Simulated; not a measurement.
A geometry from early in the relaxation of the (0001) surface of wurtzite ZnO, Zn-terminated, 2x2 cell from a buckled start (bottom of the slab: 2 H on 4 bottom sites).

```yaml
crystal:
  lattice:
    - [6.55898, 0.00000, 0.00000]
    - [-3.27949, 5.68024, 0.00000]
    - [0.00000, 0.00000, 29.00000]
  atoms:
    - { symbol: O, position: [0.33333, 0.16667, 0.31987] }
    - { symbol: O, position: [0.83333, 0.16667, 0.31987] }
    - { symbol: O, position: [0.33333, 0.66667, 0.31987] }
    - { symbol: O, position: [0.83333, 0.66667, 0.31987] }
    - { symbol: Zn, position: [0.16667, 0.33333, 0.34194] }
    - { symbol: Zn, position: [0.66667, 0.33333, 0.34194] }
    - { symbol: Zn, position: [0.16667, 0.83333, 0.34194] }
    - { symbol: Zn, position: [0.66667, 0.83333, 0.34194] }
    - { symbol: O, position: [0.16667, 0.33333, 0.41114] }
    - { symbol: O, position: [0.66667, 0.33333, 0.41114] }
    - { symbol: O, position: [0.16667, 0.83333, 0.41114] }
    - { symbol: O, position: [0.66667, 0.83333, 0.41114] }
    - { symbol: Zn, position: [0.33333, 0.16667, 0.43321] }
    - { symbol: Zn, position: [0.83333, 0.16667, 0.43321] }
    - { symbol: Zn, position: [0.33333, 0.66667, 0.43321] }
    - { symbol: Zn, position: [0.83333, 0.66667, 0.43321] }
    - { symbol: O, position: [0.33333, 0.16667, 0.50241] }
    - { symbol: O, position: [0.83333, 0.16667, 0.50241] }
    - { symbol: O, position: [0.33333, 0.66667, 0.50241] }
    - { symbol: O, position: [0.83333, 0.66667, 0.50241] }
    - { symbol: Zn, position: [0.16667, 0.33333, 0.52449] }
    - { symbol: Zn, position: [0.66667, 0.33333, 0.52449] }
    - { symbol: Zn, position: [0.16667, 0.83333, 0.52449] }
    - { symbol: Zn, position: [0.66667, 0.83333, 0.52449] }
    - { symbol: O, position: [0.16667, 0.33333, 0.59368] }
    - { symbol: O, position: [0.66667, 0.33333, 0.59368] }
    - { symbol: O, position: [0.16667, 0.83333, 0.59368] }
    - { symbol: O, position: [0.66667, 0.83333, 0.59368] }
    - { symbol: Zn, position: [0.33333, 0.16667, 0.61576] }
    - { symbol: Zn, position: [0.83333, 0.16667, 0.61576] }
    - { symbol: Zn, position: [0.33333, 0.66667, 0.61576] }
    - { symbol: Zn, position: [0.83333, 0.66667, 0.61576] }
    - { symbol: O, position: [0.33333, 0.16667, 0.68496] }
    - { symbol: O, position: [0.83333, 0.16667, 0.68496] }
    - { symbol: O, position: [0.33333, 0.66667, 0.68496] }
    - { symbol: O, position: [0.83333, 0.66667, 0.68496] }
    - { symbol: Zn, position: [0.16667, 0.33333, 0.70703] }
    - { symbol: Zn, position: [0.66667, 0.33333, 0.70703] }
    - { symbol: Zn, position: [0.16561, 0.84037, 0.70186] }
    - { symbol: Zn, position: [0.67693, 0.83861, 0.71565] }
    - { symbol: H, position: [0.33333, 0.16667, 0.28435] }
    - { symbol: H, position: [0.83333, 0.66667, 0.28435] }
```

Slab: 42 atoms, 12.5 Å thick at the start with caps and adatoms (thin: gaps and levels are the slab's own); k 4x4x1, smearing 0.025 eV, dipole-corrected; one frame; no symmetry held; no spin (no spin-polarised run to compare, though such a face may carry moments), no spin-orbit, no U.

Question: Which of the free atoms feel forces over three tenths of the largest in PBE run with an electronic-structure code, and what are they? Held atoms (counted from 1): 9, 10, 11, 12, 13, 14, 15, 16.

Answer: 

```json
[
 {"atom": "O1", "Fx (eV/Å)": "0.06", "Fy": "-0.03", "Fz": "-2.64"},
 {"atom": "O4", "Fx (eV/Å)": "0.06", "Fy": "-0.03", "Fz": "-2.64"},
 {"atom": "H41", "Fx (eV/Å)": "0.01", "Fy": "0.00", "Fz": "2.20"},
 {"atom": "H42", "Fx (eV/Å)": "0.01", "Fy": "0.00", "Fz": "2.20"},
 {"atom": "Zn5", "Fx (eV/Å)": "-1.57", "Fy": "0.91", "Fz": "-0.36"},
 {"atom": "Zn6", "Fx (eV/Å)": "1.59", "Fy": "-0.92", "Fz": "0.23"},
 {"atom": "Zn7", "Fx (eV/Å)": "1.59", "Fy": "-0.92", "Fz": "0.23"},
 {"atom": "Zn8", "Fx (eV/Å)": "-1.57", "Fy": "0.91", "Fz": "-0.36"},
 {"atom": "O35", "Fx (eV/Å)": "0.03", "Fy": "0.12", "Fz": "0.91"}
]
```
